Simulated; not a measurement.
Input for Mg-slab on MoS2 (a single-point run at a fixed geometry, not relaxed with r2SCAN) (MoS2 trigonal-prismatic (1H); facing atoms over hollows or bridges; layers strained to one cell):

Input:
```yaml
crystal:
  lattice:
    - [3.153981838, 0.0, 0.0]
    - [-1.576990919, 2.731428395, 0.0]
    - [0.0, 0.0, 31.7]
  atoms:
    - { symbol: S, position: [0.666666667, 0.333333333, 0.296740405] }
    - { symbol: Mo, position: [0.333333333, 0.666666667, 0.345881696] }
    - { symbol: S, position: [0.666666667, 0.333333333, 0.397927784] }
    - { symbol: Mg, position: [0.0, 0.0, 0.465635163] }
    - { symbol: Mg, position: [0.666666667, 0.333333333, 0.544363006] }
    - { symbol: Mg, position: [0.0, 0.0, 0.623589632] }
    - { symbol: Mg, position: [0.666666667, 0.333333333, 0.705042014] }
  symmetry: { detect: true }
basis:
  ecutwfc: 500
  ecutrho_ratio: 4
  xc_grid: 4
kpoints:
  mp_grid: { grid: [15, 15, 1] }
hamiltonian:
  xc: r2scan
  dispersion: none
  pseudopotentials: { kind: paw }
scf:
  n_extra_bands: 17
  occupations: { method: fermi_dirac, width: 0.05 }
  convergence: { dr2_threshold: 0.000000001 }
output:
  eigenvalues: true
efield:
  axis: 3
  dipole_correction: true
```

Method: r2SCAN (plane waves to 500 eV, PAW). No spin–orbit coupling; the runs are not spin-polarised. Its k-point mesh 15×15×1, Fermi–Dirac width 0.05 eV. A dipole correction is on.

Task: What does the end of the output print (band table and long remarks left out, numbers rounded to eight decimals)?

Result: 
```
SCF converged after 15 iterations
an eigenvalue changed by more than its tolerance at an iteration that met the thresholds in force, so the SCF went on 2 times, its first undamped step at …
Free energy (F): -14487.131159 eV
Harris-Foulkes:  -14487.131159 eV  (|F-HF|=2.29e-10)
Internal energy: -14487.103060 eV  (E = F + TS)
E sigma→0 (E₀):  -14487.117109 eV
Entropy (-TS):   -0.028099 eV (-4.014 meV/atom)
Fermi energy:    2.232834 eV
Dipole field:    D = 0.032883 V/Å  (p = 0.049627 e·Å, saw-weighted, corrected)
Work function:   Φ+ = 3.7344 eV   Φ− = 4.7768 eV
Levels:          The Fermi level and band energies are counted from a zero that moves with the ramp; work functions are not
--- Per-component energies (eV) ---
  E_band       = -2047.250012
  E_kinetic    = 954.793923
  E_local      = -74401.888708  (includes V_loc(G=0)·N_el)
  E_nonlocal   = 582.838544
  E_hartree    = 35854.446201
  E_xc         = -468.989838
  E_vxc        = -600.645136  (∫ρ·V_xc dr)
  E_paw        = -5621.163284  (= ΣΔE_a)
  E_vpaw       = -327.915399  (= ΣTr[D̂ρ^β])
  E_aug_tail   = 0.000003  (compensation charges beyond the density's cutoff)
  E_vtau       = 35.979272  (kinetic-family band-sum trace: ∫τ·v_τ [+ j·A + Jᵃ·Aᵃ] dr)
  E_efield     = 0.000816  (sawtooth field / dipole correction)
  E_vefield    = 0.691871  (∫n·V_field dr)
  E_ewald      = 28613.404853
  E_core_change = -0.545570  (= ΣΔE_core)
  E_smearing   = -0.028099  (= −TS)
  E_closure    = 0.000000  (closes the sum)
  Σ components = -14487.131159   (vs F -14487.131159, Δ=0.00e0)
```

Cost: very roughly 50 core-seconds.
